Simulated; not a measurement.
The reference is ZrO2 (space group P4_2/nmc, No. 137; a = 3.621 Å, c = 5.283 Å).

The other end (x = 1) is HfO$_{2}$ (space group P4_2/nmc, No. 137): 11.40 Å³/atom, gap 4.67 eV; this end may not be an ambient phase.

All numbers come from PBE (PAW; 420 eV plane waves; no spin-orbit coupling).

Before the change:

| Quantity | Value |
|---|---|
| Band gap | 4.04 eV |
| Shortest interatomic distance | 2.077 Å |

Modification: Hf replaces 25.0 % of the Zr, ordered in a cell of 12 atoms (starting symmetry P-4m2) and fully relaxed.

Starting cell:

```
CELL_PARAMETERS angstrom
     -3.61723     0.00000     0.00000
      0.00000    -3.61723     0.00000
      0.00000     0.00000    10.55446
ATOMIC_POSITIONS crystal
  Hf 0.00000 0.00000 0.00000
  Zr 0.00000 0.00000 0.50000
  Zr 0.50000 0.50000 0.25000
  Zr 0.50000 0.50000 0.75000
  O  0.00000 0.50000 0.09639
  O  0.00000 0.50000 0.59639
  O  0.00000 0.50000 0.34639
  O  0.00000 0.50000 0.84639
  O  0.50000 0.00000 0.15361
  O  0.50000 0.00000 0.65361
  O  0.50000 0.00000 0.40361
  O  0.50000 0.00000 0.90361
```

**Question.** What happens to the band gap, deviation of the volume from the linear, gap character and shortest interatomic distance?

**Answer.** The band gap rises by 0.086 eV to 4.12 eV; the deviation of the volume from the linear (Vegard-type) interpolation is 0.0 %; the gap character (in this cell's own zone, which can be folded) comes out as indirect, M–Γ (55 % along) → Γ; the shortest interatomic distance falls by 0.005 Å (2.077 Å → 2.072 Å).

Each cell is one ordered arrangement of few atoms, which overstates ordering effects compared with a random alloy. Spin-orbit coupling, missing from the scalar runs, can matter with Hf. Whether these cells are dynamically stable was not tested. This is not the structure that ZrO2 has at room temperature and ambient pressure. This is not the structure that HfO2 has at room temperature and ambient pressure. Labels are those of the standard path for the cell's own space group.
